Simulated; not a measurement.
Subject: the energy of the reaction as written. Reaction: 82 Si (diamond) + 14 Ge (diamond) → cell A. A negative value means that the right-hand side lies lower.

Cell A: a cell of 96 sites of Si (diamond, Fd-3m) with composition Si82Ge14, with 0 sites empty, 14 held by another element and 0 atoms off the sites; spin state with PBE: run without spin, k-point mesh 3×3×1.
```yaml
crystal:
  lattice:
    - [7.73533, 0.00000, 0.00000]
    - [0.00000, 7.73533, 0.00000]
    - [0.00000, 0.00000, 32.81824]
  atoms:
    - { symbol: Si, position: [0.99978, 0.99832, 0.99726] }
    - { symbol: Si, position: [0.99867, 0.50140, 0.99807] }
    - { symbol: Si, position: [0.50025, 0.00119, 0.99830] }
    - { symbol: Si, position: [0.50137, 0.49854, 0.99866] }
    - { symbol: Si, position: [0.24910, 0.99939, 0.03895] }
    - { symbol: Si, position: [0.24955, 0.50041, 0.03912] }
    - { symbol: Si, position: [0.75095, 0.99918, 0.03907] }
    - { symbol: Si, position: [0.75053, 0.50067, 0.03974] }
    - { symbol: Si, position: [0.24933, 0.24973, 0.08018] }
    - { symbol: Si, position: [0.24998, 0.75009, 0.08041] }
    - { symbol: Si, position: [0.75079, 0.24929, 0.08039] }
    - { symbol: Si, position: [0.75013, 0.75059, 0.08071] }
    - { symbol: Si, position: [0.00028, 0.24978, 0.12167] }
    - { symbol: Si, position: [0.00034, 0.75014, 0.12172] }
    - { symbol: Si, position: [0.49986, 0.24963, 0.12136] }
    - { symbol: Si, position: [0.49978, 0.75028, 0.12171] }
    - { symbol: Si, position: [0.00029, 0.00005, 0.16288] }
    - { symbol: Si, position: [0.00018, 0.49989, 0.16281] }
    - { symbol: Si, position: [0.49991, 0.00035, 0.16284] }
    - { symbol: Si, position: [0.50001, 0.49958, 0.16272] }
    - { symbol: Si, position: [0.25004, 0.00016, 0.20406] }
    - { symbol: Si, position: [0.25008, 0.49984, 0.20401] }
    - { symbol: Si, position: [0.75018, 0.00020, 0.20401] }
    - { symbol: Si, position: [0.75014, 0.49981, 0.20397] }
    - { symbol: Si, position: [0.24984, 0.24994, 0.24526] }
    - { symbol: Si, position: [0.25001, 0.75007, 0.24517] }
    - { symbol: Si, position: [0.75042, 0.25005, 0.24529] }
    - { symbol: Si, position: [0.75027, 0.74997, 0.24514] }
    - { symbol: Si, position: [0.00028, 0.24989, 0.28664] }
    - { symbol: Si, position: [0.00014, 0.75013, 0.28646] }
    - { symbol: Si, position: [0.49999, 0.24992, 0.28632] }
    - { symbol: Si, position: [0.50016, 0.75010, 0.28624] }
    - { symbol: Si, position: [0.00003, 0.99969, 0.32790] }
    - { symbol: Si, position: [0.00046, 0.50035, 0.32773] }
    - { symbol: Si, position: [0.50023, 0.99989, 0.32747] }
    - { symbol: Si, position: [0.49978, 0.50014, 0.32735] }
    - { symbol: Si, position: [0.25110, 0.99949, 0.36887] }
    - { symbol: Si, position: [0.25097, 0.50059, 0.36888] }
    - { symbol: Si, position: [0.74918, 0.99995, 0.36896] }
    - { symbol: Si, position: [0.74928, 0.50011, 0.36851] }
    - { symbol: Si, position: [0.25146, 0.25001, 0.40985] }
    - { symbol: Si, position: [0.25185, 0.75007, 0.41038] }
    - { symbol: Si, position: [0.74902, 0.25107, 0.40988] }
    - { symbol: Si, position: [0.74852, 0.74900, 0.40994] }
    - { symbol: Si, position: [0.00040, 0.25070, 0.45019] }
    - { symbol: Si, position: [0.99931, 0.74937, 0.45038] }
    - { symbol: Si, position: [0.50010, 0.25105, 0.45161] }
    - { symbol: Si, position: [0.50113, 0.74906, 0.45223] }
    - { symbol: Ge, position: [0.99640, 0.00033, 0.49271] }
    - { symbol: Ge, position: [0.00082, 0.49976, 0.49339] }
    - { symbol: Si, position: [0.50357, 0.00134, 0.49268] }
    - { symbol: Si, position: [0.49964, 0.49875, 0.49379] }
    - { symbol: Ge, position: [0.25425, 0.00001, 0.53573] }
    - { symbol: Si, position: [0.25313, 0.49991, 0.53611] }
    - { symbol: Si, position: [0.74602, 0.00419, 0.53546] }
    - { symbol: Si, position: [0.74724, 0.49597, 0.53535] }
    - { symbol: Si, position: [0.25001, 0.25282, 0.57779] }
    - { symbol: Si, position: [0.25384, 0.74717, 0.57774] }
    - { symbol: Si, position: [0.74970, 0.25048, 0.57768] }
    - { symbol: Ge, position: [0.74564, 0.74973, 0.57715] }
    - { symbol: Si, position: [0.00083, 0.24944, 0.61923] }
    - { symbol: Ge, position: [0.00350, 0.75107, 0.62050] }
    - { symbol: Si, position: [0.49885, 0.25336, 0.61862] }
    - { symbol: Si, position: [0.49626, 0.74693, 0.62018] }
    - { symbol: Si, position: [0.00116, 0.00557, 0.66256] }
    - { symbol: Si, position: [0.00425, 0.49492, 0.66131] }
    - { symbol: Ge, position: [0.49860, 0.00252, 0.66170] }
    - { symbol: Si, position: [0.49536, 0.49772, 0.66091] }
    - { symbol: Si, position: [0.24739, 0.00252, 0.70476] }
    - { symbol: Si, position: [0.24987, 0.49744, 0.70351] }
    - { symbol: Si, position: [0.75237, 0.00532, 0.70375] }
    - { symbol: Ge, position: [0.74974, 0.49432, 0.70239] }
    - { symbol: Si, position: [0.24945, 0.25135, 0.74629] }
    - { symbol: Si, position: [0.25158, 0.74864, 0.74454] }
    - { symbol: Si, position: [0.74993, 0.24837, 0.74650] }
    - { symbol: Ge, position: [0.74776, 0.75169, 0.74509] }
    - { symbol: Si, position: [0.99960, 0.25102, 0.78787] }
    - { symbol: Ge, position: [0.00391, 0.74914, 0.78836] }
    - { symbol: Si, position: [0.49978, 0.25345, 0.78737] }
    - { symbol: Si, position: [0.49581, 0.74613, 0.78689] }
    - { symbol: Si, position: [0.99774, 0.00407, 0.82962] }
    - { symbol: Si, position: [0.00035, 0.49606, 0.83042] }
    - { symbol: Ge, position: [0.50181, 0.99870, 0.82897] }
    - { symbol: Si, position: [0.49927, 0.50087, 0.82941] }
    - { symbol: Ge, position: [0.24612, 0.99884, 0.87248] }
    - { symbol: Si, position: [0.25033, 0.50143, 0.87134] }
    - { symbol: Si, position: [0.75317, 0.99750, 0.87154] }
    - { symbol: Si, position: [0.74938, 0.50231, 0.87094] }
    - { symbol: Ge, position: [0.25073, 0.25526, 0.91561] }
    - { symbol: Si, position: [0.24592, 0.74539, 0.91377] }
    - { symbol: Ge, position: [0.74936, 0.25044, 0.91401] }
    - { symbol: Si, position: [0.75407, 0.74927, 0.91278] }
    - { symbol: Si, position: [0.99848, 0.25151, 0.95740] }
    - { symbol: Si, position: [0.99907, 0.74813, 0.95556] }
    - { symbol: Si, position: [0.50164, 0.25054, 0.95777] }
    - { symbol: Ge, position: [0.50088, 0.74919, 0.95537] }
```

Reference: Si (diamond, Fd-3m), 96 atoms in the cell, the relaxed perfect crystal repeated, atoms not moved again, k-point mesh 3×3×1 on the run's own vectors.

Reference: Ge (diamond, Fd-3m), 2 atoms in the cell, k-point mesh 10×10×10 on the run's own vectors. Conventional cell: a = b = c = 5.762 Å, α = β = γ = 90.00°.

Plane-wave PAW calculations with the program, its PAW set soft_1, cutoff 420 eV, 500 eV for r2SCAN. The structures are at rest with PBE, within the held lattices; other levels are single points on them. Neutral cells; Fermi-Dirac smearing of at most 0.05 eV in the solids, energies taken to zero width. The lattices of pure Si and pure Ge are those relaxed with PBE. Cell A is held at the lattice of pure Si, not relaxed for the alloy, so its energy includes the strain from the larger Ge atoms. At other levels the solids can be strained, which adds to the spread. Larger cells are relaxed from a start prepared with the learned potential CHGNet, on a coarser mesh till forces fall under 0.03 eV/Å, which some starts already meet. A dispersion term (D3(BJ), or D4 for r2SCAN) was computed beside these levels and is taken off wherever the name lacks it. Space groups of crystals are read within 0.01 Å. Nuclei at rest; no vibrational terms. No structure search was made; lower ones may exist. No correction for cell size.

Question: Estimate the value that PBE returns for this input.

Answer: 1.06 eV, for 82 Si (diamond) + 14 Ge (diamond) → cell A.

Question: List the value at the remaining levels and say how far they part.

Answer: 
```csv
Functional,value (eV),less PBE
r2SCAN,0.25,-0.81
```

The levels shown span 0.81 eV, from r2SCAN (0.25) to PBE (1.06).
